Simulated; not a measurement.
**La(W,Mo)N3: La2MoWN6**

A 20-atom cell of La(W,Mo)N3 started in the polar rhombohedral perovskite structure, site fractions W 0.500, Mo 0.500, short-range order +0.33 in the first shell of the mixed sites (0 is random, a negative value favours unlike neighbours), space group Pc at the end.

Levels used, each named beside its values: PBE (plane waves to 420 eV, PAW); PBE with spin-orbit coupling (plane waves to 420 eV, PAW); HSE06 (plane waves to 420 eV, PAW). Geometries and values that name no level are of the first. Values not marked SOC have no spin–orbit coupling; the runs are not spin-polarised. Its k-point mesh 4×4×3, Fermi–Dirac width 0.01 eV. HSE06 ran on meshes of its own (3×3×2); its edges and gaps are taken over the mesh and over extra points off it, mostly where PBE has its edges.

volume per atom: 13.16 Å³
La–N bonds: 2.873 Å on average, from 2.555 to 3.195 (48)
La–Mo neighbour distances (not bonds): 3.498 Å on average, from 3.459 to 3.539 (16)
La–W neighbour distances (not bonds): 3.495 Å on average, from 3.486 to 3.501 (16)
Mo–N bonds: 2.062 Å on average, from 1.859 to 2.266 (12)
check of the structure type: not passed: over a tenth of the atoms count other neighbours than the ideal type within 1.2 times their shortest bond (scaled by covalent radii), so no mixing enthalpy is given
PBE gap over the mesh and listed points off it: 1.15 eV
HSE06 gap (3×3×2 mesh): 1.88 eV
PBE+SOC gap, both edges on the 4×4×3 mesh: 1.16 eV (PBE without SOC on the same mesh alone: 1.22 eV)

```yaml
crystal:
  lattice:
    - [-2.85242, -1.64684, -4.66378]
    - [-2.85189, 4.93962, 0.00000]
    - [5.71258, 3.29816, -4.67008]
  atoms:
    - { symbol: La, position: [0.43134, 0.50084, 0.96663] }
    - { symbol: La, position: [0.93213, 0.99903, 0.46612] }
    - { symbol: La, position: [0.43213, 0.50097, 0.46612] }
    - { symbol: La, position: [0.93134, 0.99916, 0.96663] }
    - { symbol: Mo, position: [0.93839, 0.49892, 0.71825] }
    - { symbol: W, position: [0.43088, 0.00139, 0.21700] }
    - { symbol: W, position: [0.93088, 0.49861, 0.21700] }
    - { symbol: Mo, position: [0.43839, 0.00108, 0.71825] }
    - { symbol: N, position: [0.16592, 0.27285, 0.16760] }
    - { symbol: N, position: [0.66656, 0.77944, 0.66811] }
    - { symbol: N, position: [0.89066, 0.44560, 0.44480] }
    - { symbol: N, position: [0.39026, 0.94667, 0.94485] }
    - { symbol: N, position: [0.11798, 0.77449, 0.22125] }
    - { symbol: N, position: [0.60911, 0.27851, 0.72200] }
    - { symbol: N, position: [0.89026, 0.55333, 0.94485] }
    - { symbol: N, position: [0.39066, 0.05440, 0.44480] }
    - { symbol: N, position: [0.61798, 0.72551, 0.22125] }
    - { symbol: N, position: [0.10911, 0.22149, 0.72200] }
    - { symbol: N, position: [0.66592, 0.22715, 0.16760] }
    - { symbol: N, position: [0.16656, 0.72056, 0.66811] }
```
